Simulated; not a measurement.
Input:

End structure of the clean (110) surface of bcc Nb, in a 2x2 surface cell:

```xyz
16
Lattice="5.7346 0.0000 0.0000 -1.9115 5.4067 0.0000 0.0000 0.0000 26.5000" Properties=species:S:1:pos:R:3 pbc="T T T"
Nb     0.9558     1.3517     9.8483
Nb     0.0000     4.0550     9.8483
Nb     3.8231     1.3517     9.8483
Nb     2.8673     4.0550     9.8483
Nb     0.0000     0.0000    12.0638
Nb    -0.9558     2.7033    12.0638
Nb     2.8673     0.0000    12.0638
Nb     1.9115     2.7033    12.0638
Nb     0.9558     1.3517    14.4362
Nb     0.0000     4.0550    14.4362
Nb     3.8231     1.3517    14.4362
Nb     2.8673     4.0550    14.4362
Nb     0.0000     0.0000    16.6517
Nb    -0.9558     2.7033    16.6517
Nb     2.8673     0.0000    16.6517
Nb     1.9115     2.7033    16.6517
```

Model: 16-atom slab, 6.8 Å thick as shown (thin: gaps and levels are the slab's own), 5x5x1 mesh, Fermi-Dirac 0.1 eV, dipole correction, single point; on the structure that PBE left under its start's symmetry; no spin, no spin-orbit, no U.

Task: Give the work function of the top face at the level r2SCAN, at the PBE geometry.

Result: 4.56 eV
